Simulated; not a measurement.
Adsorption energy and surface dipole of F on the 1x1 (001) surface of TiAl3 (cut with top plane 2 Al), one in a 2x2 cell, started at the site 'bridge Al-Al (span 2.7 Å)', worked from the runs' numbers; total energies count from the potentials' own zero.

Computed with r2SCAN, at the PBE geometry (plane waves to 500 eV, PAW).

Slab: 41 atoms, 8.4 Å thick at the start under the adsorbate (thin: gaps and levels are the slab's own); k 4x4x1, smearing 0.1 eV, dipole-corrected; single point; on the structure that PBE left under its start's symmetry; no spin, no spin-orbit, no U, no dispersion correction. At the end it is bonded to 2 Al. In PBE it is, or lies within 0.03 eV of, the lowest of the starts that converged; the order may differ at this level.

| quantity | value |
|---|---|
| slab with the adsorbate | -38143.430 eV |
| clean slab, same cell and mesh | -37332.100 eV |
| reference, ½ F2(g) | -806.853 eV |
| area of the cell | 59.17 Å² |
| change of the step from the bottom to the top vacuum level | 0.122 eV |

What is the adsorption energy against this reference?

E(slab + adsorbate) − E(slab) − E(reference) = -4.48 eV, so in this state the adsorbate is more stable than in the reference, at a coverage of 1.69 a nm².

What dipole does adsorption add to the slab along the outward normal (Helmholtz relation, ε₀ = 0.005526 e/(V·Å))?

p = −ε₀·A·ΔV = -0.040 e·Å = -0.19 D; its negative end points to the vacuum, which raises the vacuum level.
